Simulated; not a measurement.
# TMB on Si(111):H with two OH

Surface: Si(111) 1x1 surface, 6 top atoms, 3 bilayers, bottom bilayer H-capped and fixed, every top atom capped by H; cell 11.5 x 6.6 Å; two neighbouring H replaced by OH; about 7 Å thick over the host's atoms, 18 atoms held. Calculation: PBE-D3(BJ) (plane waves to 420 eV, PAW). k mesh 1 x 2 x 1. The slab states were run without spin polarisation. Slab thickness, cell and mesh are as stated and are not converged limits. Each barrier is the saddle point's height over the relaxed start (climbing-image NEB, finished by a saddle search where needed); no vibrational corrections are included. A partial Hessian shows a single imaginary mode at some tops; for the others the saddle order is not shown. The ends were relaxed from one prepared geometry each.

```tsv
step	adsorption (eV)	barrier (eV)	reaction energy (eV)	product desorption (eV)	outcome
the surface fragment of TMB exchanges a second ligand with a neighbouring O-H group, starting from the surface left by an earlier step (TMB exchanges a ligand with a surface O-H group and alkane forms), after CH4 has left	-	1.52	-0.85	0.17	single barrier
H2O attacks the fragment of TMB (once exchanged) and alkane forms, starting from the surface left by an earlier step (TMB exchanges a ligand with a surface O-H group and alkane forms), after CH4 has left	-	-	-1.29	0.17	barrier not resolved: at the highest image of the band, 0.05 eV over the start, H2O is still intact and not yet bound to B; the bonds change further on, between widely spaced images that can miss a higher top, so 0.05 eV is not the barrier of the reaction; reaction energy between the relaxed ends -1.29 eV
TMB exchanges a ligand with a surface O-H group and alkane forms	-0.34	0.87	-1.27	0.18	single barrier
```

Negative energies mean that energy is released. Adsorption energies are against the free molecule and the surface state that the step starts from.

Here TMB is trimethylboron.
